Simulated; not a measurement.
**By hand: energy change on adding Sn to slab B from Sn (white tin)**

Consider the energy change on adding Sn to slab B from Sn (white tin). Reaction: cell B + Sn (white tin) → cell A. A negative value means that the right-hand side lies lower.

A: a slab of Y (hcp, P6₃/mmc) cut along (0001), 37 atoms, hexagonal cell of 10.96 Å (104.0 Å²), symmetry P3m1 within 0.02 Å, 10.7 Å thick under 16 Å of vacuum, in-plane vectors held at the crystal's; planes from bottom to top: Y9 × 4 | Sn, its two faces unlike (dipole correction applied); added, foreign or displaced atoms, above the top plane: Sn bound to 3 Y at 3.09 Å; against B it holds Sn more, on a cell with nine atoms a plane. Spin state of A with PBE: run without spin.

B: a slab of Y (hcp, P6₃/mmc) cut along (0001), 36 atoms, hexagonal cell of 10.96 Å (104.0 Å²), symmetry P-3m1 within 0.02 Å, 8.4 Å thick under 16 Å of vacuum, in-plane vectors held at the crystal's; planes from bottom to top: Y9 × 4; all atoms within 0.5 Å of the crystal's sites, so no reconstruction; spin state with PBE: run without spin.

Setting: static, neutral cells (PAW) whose structures rest at the PBE level. The program runs with its PAW set soft_1. Larger cells are relaxed from a start prepared with the learned potential CHGNet, on a coarser mesh till forces fall under 0.03 eV/Å, which some starts already meet. A dispersion term (D3(BJ), or D4 for r2SCAN) was computed beside these levels and is taken off wherever the name lacks it. Space groups of crystals are read within 0.01 Å. The runs are scalar-relativistic, without spin-orbit coupling. Cell A has symmetry P3m1 within 0.02 Å and got no random move, so less symmetric positions, which may lie lower, weren't tried.

Total energies of the cells in eV, at zero smearing width. They compare only within one column; the weights balance every element.

```json
[
 {"cell": "A: Y(0001) slab with Sn", "atoms": "37", "weight": "+1", "PBE": "-144564.88764"},
 {"cell": "B: Y(0001) slab", "atoms": "36", "weight": "−1", "PBE": "-138539.90839"},
 {"cell": "Sn (white tin)", "atoms": "2", "weight": "−1/2", "PBE": "-12048.49725"}
]
```

PBE: (-144564.88764) − (-138539.90839) − 1/2 × (-12048.49725) = -0.731 eV.

What follows from the PBE value: Per mole of the reaction as written, -0.731 eV × 96.485 = -70.5 kJ.
